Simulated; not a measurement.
Crystal: layered BN (P6_3/mmc, 4 atoms a cell, 9.7 Å³ an atom), in a hypothetical stacking with N directly above N and B above the hollows, not the B-above-N stacking of ordinary h-BN; planes in its conventional cell.

Method: r2SCAN (plane waves, PAW).

The gap is the functional's own, uncorrected, and κ follows it; spin-orbit coupling is left out. Mid-gap values are interpolated between the computed energies.

```json
[
 {"plane": "(001)", "area of the cell (Å²)": "5.4", "mid-gap κ (1/Å)": "0.41", "largest κ in the gap (1/Å)": "0.46"},
 {"plane": "(100)", "area of the cell (Å²)": "17.8", "mid-gap κ (1/Å)": "(withheld)", "largest κ in the gap (1/Å)": "(withheld)"},
 {"plane": "(110)", "area of the cell (Å²)": "30.8", "mid-gap κ (1/Å)": "(withheld)", "largest κ in the gap (1/Å)": "(withheld)"},
 {"plane": "(111)", "area of the cell (Å²)": "31.3", "mid-gap κ (1/Å)": "(withheld)", "largest κ in the gap (1/Å)": "(withheld)"}
]
```

Q: The slowest decay depends on the direction. Supply the withheld values.

A: 
- (100), mid-gap κ (1/Å): 0.29
- (100), largest κ in the gap (1/Å): 0.32
- (110), mid-gap κ (1/Å): 0.33
- (110), largest κ in the gap (1/Å): 0.36
- (111), mid-gap κ (1/Å): 0.34
- (111), largest κ in the gap (1/Å): 0.37
